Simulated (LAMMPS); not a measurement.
One set-up with several potentials: 320 Cu atoms arriving one at a time, 3 ps apart with 0.2 eV each, on 1083 Å² of the (001) face of Cu (fcc) held at 680 K.

Models:
- EAM-type AlCu.adp: classical MD, pair style adp, file AlCu.adp (LAMMPS); Apostol and Mishin, Phys Rev B 83, 054116 (2011)
- EAM-type AlCu.eam.alloy: classical MD, pair style eam/alloy, file AlCu.eam.alloy (LAMMPS); Cai and Ye, Phys Rev B, 54, 8398-8410 (1996)
- EAM-type CuNi.eam.alloy: classical MD, pair style eam/alloy, file CuNi.eam.alloy (LAMMPS); Onat and Durukanoglu, J Phys Cond Matt, 26, 035404 (2014)
- EAM-type CuZr_mm.eam.fs: classical MD, pair style eam/fs, file CuZr_mm.eam.fs (LAMMPS)
- EAM-type Cu_mishin1.eam.alloy: classical MD, pair style eam/alloy, file Cu_mishin1.eam.alloy (LAMMPS); Mishin, Phys Rev B, 63, 224106 (2001)
- EAM-type Cu_zhou.eam.alloy: classical MD, pair style eam/alloy, file Cu_zhou.eam.alloy (LAMMPS); Zhou et al, Acta Mater, 49, 4005 (2001)
- EAM-type smf7: classical MD, pair style eam, the elements' _smf7.eam files (smf7) (LAMMPS); Foiles, Phys Rev B 32, 7685 (1985)
- EAM-type universal-3 set of Foiles, Baskes and Daw: classical MD, pair style eam, the elements' _u3.eam files (universal-3 set of Foiles, Baskes and Daw) (LAMMPS); Foiles et al, Phys Rev B, 33, 7983 (1986)

| potential | height | roughness |
|---|---|---|
| EAM-type AlCu.adp | 3.7 Å | 1.00 Å |
| EAM-type AlCu.eam.alloy | 3.5 Å | 0.98 Å |
| EAM-type CuNi.eam.alloy | 3.6 Å | 0.94 Å |
| EAM-type CuZr_mm.eam.fs | 3.9 Å | 0.86 Å |
| EAM-type Cu_mishin1.eam.alloy | 3.5 Å | 1.0 Å |
| EAM-type Cu_zhou.eam.alloy | 3.5 Å | 0.56 Å |
| EAM-type smf7 | 3.7 Å | 0.91 Å |
| EAM-type universal-3 set of Foiles, Baskes and Daw | 3.5 Å | 0.80 Å |

Caution: growth rates of MD are many orders above those of real deposition.
